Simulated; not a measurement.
Subject: the surface energy of the Si(100) slab with buckled dimers on both faces (2×1 reconstruction), the mean of its two faces. Reaction: 24 Si (diamond) → cell A.

Cell A: a slab of Si (diamond, Fd-3m) cut along (100), 24 atoms, rectangular cell of 3.87 × 7.74 Å (29.9 Å²), symmetry Pm, 15.2 Å thick under 16 Å of vacuum, in-plane vectors held at the crystal's; planes from bottom to top: Si × 2 | Si2 × 10 | Si × 2; no atoms added or missing; the two outermost Si of each face form a buckled dimer, whose inner atom is bound to 3 Si at 2.30–2.34 Å; spin state with PBE: run without spin, k-point mesh 8×4×1.
```
CELL_PARAMETERS angstrom
      3.86787     0.00000     0.00000
      0.00000     7.73573     0.00000
      0.00000     0.00000    31.48459
ATOMIC_POSITIONS crystal
  Si 0.00000 0.14638 0.28163
  Si 0.00000 0.42826 0.25799
  Si 0.50000 0.00529 0.30502
  Si 0.50000 0.47661 0.30180
  Si 0.50000 0.25258 0.35273
  Si 0.50000 0.73670 0.34327
  Si 0.00000 0.24320 0.39513
  Si 0.00000 0.74029 0.38796
  Si 0.00000 0.98447 0.43403
  Si 0.00000 0.49878 0.43578
  Si 0.50000 0.98705 0.47710
  Si 0.50000 0.49728 0.47952
  Si 0.50000 0.23728 0.52048
  Si 0.50000 0.74729 0.52294
  Si 0.00000 0.23467 0.56417
  Si 0.00000 0.74878 0.56606
  Si 0.00000 0.99438 0.61202
  Si 0.00000 0.48948 0.60492
  Si 0.50000 0.99000 0.65667
  Si 0.50000 0.49924 0.64730
  Si 0.50000 0.25564 0.69601
  Si 0.50000 0.72722 0.69732
  Si 0.00000 0.39792 0.71883
  Si 0.00000 0.68123 0.74133
```

Reference: Si (diamond, Fd-3m), 4 atoms in the cell, a perfect crystal on lattice vectors that match the other cells', k-point mesh 8×4×11 on the run's own vectors.

Computed with an electronic-structure code (plane waves, PAW), the program's default PAW set, cutoff 420 eV, 500 eV for r2SCAN. The structures are at rest with PBE, within the held lattices; other levels are single points on them. HSE06 runs on coarser k-point meshes, mended by the PBE difference between the two meshes. Neutral cells; Fermi-Dirac smearing of at most 0.05 eV in the solids, energies taken to zero width. The lattices are those relaxed with PBE, so at other levels the solids can be strained, which adds to the spread. Larger cells are relaxed from a start prepared with the learned potential CHGNet till forces fall under 0.03 eV/Å, which some starts already meet. A dispersion term (D3(BJ), or D4 for r2SCAN) was computed beside these levels and is taken off wherever the name lacks it. No zero-point or thermal terms. No structure search was made; lower ones may exist. Values are for these cell sizes. Cell A has symmetry Pm and got no random move, so less symmetric positions, which may lie lower, weren't tried.

### Question
What value does HSE06 give?

### Answer
1.46 J/m², for 24 Si (diamond) → cell A.

### Question
What do the other levels give, and how wide is the spread?

### Answer
```
Functional  value (J/m²)  less HSE06
----------  ------------  ----------
PBE                 1.28       -0.18
r2SCAN              1.49        0.03
```

The levels span 0.21 J/m², from PBE (1.28) to r2SCAN (1.49).

The program is a code for electronic structure.
